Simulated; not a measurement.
Take an 8-atom supercell of Ag in the fcc (Cu type) structure (space group Fm-3m, No. 225; a = 4.1492 Å) at its relaxed geometry as the base.

Calculations: plane-wave PAW DFT at the PBE level (unnamed code 420 eV), no SOC, earlier PAW set.

One neutral defect a cell, atoms relaxed at fixed cell.

One change was made to it. Results:

```csv
quantity,base,after
largest displacement of a host atom from its site in the perfect cell,–,0.00 Å
pressure,0.0 GPa,-3.3 GPa
```

Q: Which of these changes matches the shifts?
A) Li interstitial (started 2.07 Å from the nearest host atom)
B) Co on a Ag site
C) Ag interstitial (started 1.76 Å from the nearest host atom)

A: B, Co on a Ag site. For comparison, the largest displacement of a host atom from its site in the perfect cell in the other runs: Ag interstitial (started 1.76 Å from the nearest host atom) gives 0.63 Å; Li interstitial (started 2.07 Å from the nearest host atom) gives 0.13 Å.

Other magnetic orders, which the real material may have, were not ruled out. The cell is small, so the values are those of an ordered compound at a high defect concentration; dilute-limit values will differ.
